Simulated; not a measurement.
Consider WS2 (space group R3m, No. 160; a = 3.1576 Å, c = 18.1256 Å (hexagonal axes); layered, stacked along the Cartesian z axis).

(Cell as relaxed with PBE-D3(BJ).)

Levels (PAW, earlier PAW set): PBE-D3(BJ) (420 eV, without spin-orbit coupling); r2SCAN+rVV10 (500 eV, without spin-orbit coupling).

Each level relaxes its own structure.

```
base                 PBE-D3(BJ)  r2SCAN+rVV10
-------------------  ----------  ------------
volume per atom        17.39 Å³      18.13 Å³
lattice parameter a  5.967 bohr    5.994 bohr
band gap                0.91 eV       1.16 eV
```

Perturbation: the layers are restacked (two layers a cell, second turned by 180° about a W atom's axis and not shifted, so that W lies over W, start P6_3/mmc; this isn't the natural 2H stacking of the same space group, where W lies over S; a/√3 is a third of the long diagonal of a hexagonal layer's cell, and shifts in brackets are in units of the in-plane vectors) and relaxed.

| quantity | PBE-D3(BJ) | r2SCAN+rVV10 |
|---|---|---|
| shift of the gap caused by the change | +0.05 eV | +0.05 eV |
| gap character (in this cell's own zone, which can be folded) | indirect, Γ → K–Γ (47 % along) | indirect, Γ → K–Γ (47 % along) |
| band gap | 0.96 eV | 1.22 eV |
| energy relative to the base (σ→0) | +7 meV/atom | +5 meV/atom |
| volume per atom | 17.63 Å³ | 18.35 Å³ |

PBE-D3(BJ)'s band gap lies 0.254 eV below r2SCAN+rVV10's; PBE-D3(BJ)'s energy relative to the base lies 2 meV/atom above r2SCAN+rVV10's; PBE-D3(BJ)'s volume per atom lies 0.72 Å³ below r2SCAN+rVV10's (3.9 %); the two agree on the shift of the gap caused by the change and gap character. Neither level is exact; r2SCAN+rVV10 is the comparison here, not a measurement.

Spin-orbit coupling, missing from the scalar runs, can matter with W. Stability against distortions was not tested. Labels are those of the standard path for the cell's own space group.
